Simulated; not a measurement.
# What biaxial strain −1.00 %, plane normal [001], relaxed out of plane does to Rh

Take Rh in the fcc (Cu type) structure (space group Fm-3m, No. 225; a = 3.832 Å; relaxed with 0.1 eV smearing) as the base. Axes: x, y, z lie along the cube axes.

The change: biaxial strain −1.00 %, plane normal [001], relaxed out of plane (Cartesian); in-plane vectors clamped, the third vector and the atoms free.

Level of theory: PBE, scalar-relativistic without spin-orbit coupling. Γ-centred 29×29×29 mesh, Fermi–Dirac width 0.1 eV.

- Space group: I4/mmm (No. 139) (base Fm-3m (No. 225))
- Shortest interatomic distance: 2.683 Å (base 2.710 Å)
- Energy relative to the base (free energy F): +3.9 meV/atom
- Pressure (mean of the normal stresses, compression positive): 3.0 GPa (base 0.0 GPa)
- Band gap: zero (base zero)
- Out-of-plane strain: +0.89 %
- Ratio −ε⊥/ε∥: 0.89
- Mean in-plane stress (compression positive): +4.5 GPa

Stability against distortions was not tested. All final runs are without spin polarisation.
